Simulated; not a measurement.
The starting structures come from a database of crystals and need not be the phases stable at ambient conditions.

 Where the default PAW files enter, the runs use the earlier of the program's two default sets.

Given:

```yaml
crystal:
  lattice:
    - [3.99359, 0.00000, 0.00000]
    - [-1.99680, 3.45855, 0.00000]
    - [0.00000, 0.00000, 6.58611]
  atoms:
    - { symbol: Ga, position: [0.33333, 0.66667, 0.99998] }
    - { symbol: Ga, position: [0.66667, 0.33333, 0.49998] }
    - { symbol: As, position: [0.33333, 0.66667, 0.37402] }
    - { symbol: As, position: [0.66667, 0.33333, 0.87402] }
```

Space group of this cell: P6_3mc, wurtzite. The cell is taken as given.

Method: r2SCAN (plane waves, PAW).

The current runs along the normal of the first two printed vectors; no spin-orbit coupling. Scaled by the factor s: the length along the current (ions clamped). Meshes 12×12×6 and 12×12 across the current in all rows.

```csv
s,mean pressure (GPa),slowest mid-gap decay constant κ (1/Å)
0.97,2.5,0.072
1.00,0.0,0.059
1.03,-1.9,?
```

Task: Take the slope of the slowest mid-gap decay constant κ against ln s from the two given rows, extrapolate to s = 1.03, and say what the run there gives.

Result: Slope = (0.072 − 0.059) / ln 0.97 = -0.427 1/Å. The line gives 0.059 + (-0.427) × ln 1.03 = 0.046 1/Å. The run gives 0.045 1/Å, 0.001 1/Å under the line, roughly a tenth of the predicted step.
